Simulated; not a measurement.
Se, response to strain

Consider Se (space group P3_121, No. 152; a = 4.506 Å, c = 4.991 Å; made of chains). Axes: x lies along a and z along c of the hexagonal cell.

Strains are applied to the cell and any free atomic positions relax; under biaxial strain the out-of-plane vector relaxes too.

The values are results of r2SCAN (plane waves to 500 eV, PAW, no spin-orbit coupling), not measurements.

Notes on the quantities. energy relative to the base: free energy F.

| change | band gap | volume per atom | energy relative to the base | width of the top valence band | gap character |
|---|---|---|---|---|---|
| base | 1.33 eV | 29.25 Å³ | 0 meV/atom | 1.40 eV | indirect, L → H |
| biaxial strain −0.57 %, plane normal [001], relaxed out of plane | 1.29 eV | 28.98 Å³ | – | 1.44 eV | indirect, L → H |
| biaxial strain +0.95 %, plane normal [001], relaxed out of plane | 1.39 eV | 29.72 Å³ | – | 1.32 eV | indirect, L → H |
| isotropic strain −1.42 % | 1.39 eV | 28.02 Å³ | +3.3 meV/atom | 1.57 eV | indirect, L → H |
| isotropic strain +0.51 % | 1.30 eV | 29.70 Å³ | … | 1.34 eV | indirect, L → H |
| isotropic strain +0.71 % | 1.29 eV | 29.88 Å³ | +0.8 meV/atom | 1.32 eV | indirect, L → H |
| isotropic strain +5.55 % | … | 34.40 Å³ | +40 meV/atom | 0.97 eV | indirect, L → H |
| tensor shear ε_xy = −0.91 % | – | 29.25 Å³ | +0.1 meV/atom | – | – |
| tensor shear ε_yz = −3.70 % | … | 29.21 Å³ | +6.4 meV/atom | – | indirect, L₂ → D₂ |

Problem. Complete the table.

Solution. 
- isotropic strain +0.51 %, energy relative to the base: +0.4 meV/atom
- isotropic strain +5.55 %, band gap: 0.96 eV
- tensor shear ε_yz = −3.70 %, band gap: 1.21 eV

Stability against distortions was not tested. No dispersion term is included, though the crystal is made of layers, chains or molecules, so its spacings can come out too wide. Labels are those of the standard path for the cell's own space group.

The program is a code for electronic structure.
